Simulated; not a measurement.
By hand: formation energy of AlCr2C (P6₃/mmc) from the elements

We look at the formation energy of AlCr2C (P6₃/mmc) from the elements. Reaction: C (graphite) + 2 Cr (bcc) + Al (fcc) → AlCr2C (P6₃/mmc). The sign is products less reactants. The value is per atom of the solid.

AlCr2C (P6₃/mmc), 8 atoms in the cell; spin state with PBE: no moments. Conventional cell: a = 2.812 Å, b = 2.812 Å, c = 12.603 Å, α = 90.00°, β = 90.00°, γ = 120.00°.

Cr (bcc, Im-3m), 2 atoms in the cell; spin state with PBE: moments up on 1 and down on 1 atoms, net moment 0.0 μB a cell.

Method: PAW, neutral cells at 0 K with nuclei at rest, on structures from PBE+D3(BJ). The program runs with its default PAW set. No search over spin orders was made beyond those shown.

Total energies of the cells in eV, at zero smearing width. They compare only within one column; the weights balance every element.

```json
[
 {"cell": "AlCr2C (P6₃/mmc)", "atoms": "8", "weight": "+2", "PBE+D3(BJ)": "-15092.38526"},
 {"cell": "C (graphite)", "atoms": "4", "weight": "−1", "PBE+D3(BJ)": "-1004.33912"},
 {"cell": "Cr (bcc)", "atoms": "2", "weight": "−4", "PBE+D3(BJ)": "-6756.48498"},
 {"cell": "Al (fcc)", "atoms": "1", "weight": "−4", "PBE+D3(BJ)": "-537.84798"}
]
```

PBE+D3(BJ): 2 × (-15092.38526) − (-1004.33912) − 4 × (-6756.48498) − 4 × (-537.84798) = -3.100 eV; dividing by 16 atoms gives -0.19 eV/atom.

What follows from the PBE+D3(BJ) value: A formula unit of AlCr2C has 4 atoms, so it forms with -0.1937 × 4 = -0.775 eV, or -74.8 kJ/mol at 96.485 kJ/mol per eV.
